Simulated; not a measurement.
Base system: Ge in the diamond structure (space group Fd-3m, No. 227; a = 5.6762 Å).

The other end (x = 1) is Si in the diamond structure (space group Fd-3m, No. 227): 20.05 Å³/atom, gap 0.47 eV.

All numbers come from PBEsol/PAW, spin-orbit coupling left out.

Before the change:

```
Quantity           Result
---------------  --------
Band gap             zero
Volume per atom  22.86 Å³
```

Now apply this change: Si replaces 50.0 % of the Ge, ordered in a cell of 6 atoms (starting symmetry P3m1) and fully relaxed.

Starting cell:

```
CELL_PARAMETERS angstrom
     -2.77879     0.00000    -2.77879
      2.77879    -2.77879     0.00000
     -5.55759    -5.55759     5.55759
ATOMIC_POSITIONS crystal
  Si 0.66667 0.33333 0.83333
  Si 0.00000 0.00000 0.50000
  Ge 0.33333 0.66667 0.16667
  Ge 0.00000 0.00000 0.75000
  Ge 0.33333 0.66667 0.41667
  Si 0.66667 0.33333 0.08333
```

Q: What happens to the band gap, mixing energy, valence-band top at Γ and volume per atom?

A: The band gap goes from zero to 0.49 eV; the mixing energy is +0.01 eV/atom (to 0.01 eV only: unlike meshes or grids); the valence-band top at Γ (three highest levels, from the VBM) amounts to 0.00, 0.00, -0.02 eV; the volume per atom decreases by 1.59 Å³, from 22.86 Å³ to 21.27 Å³.

Each cell is one ordered arrangement of few atoms, which overstates ordering effects compared with a random alloy. No phonon test of stability was made. A zero or small gap of Ge can be the functional's error rather than a property of the material.
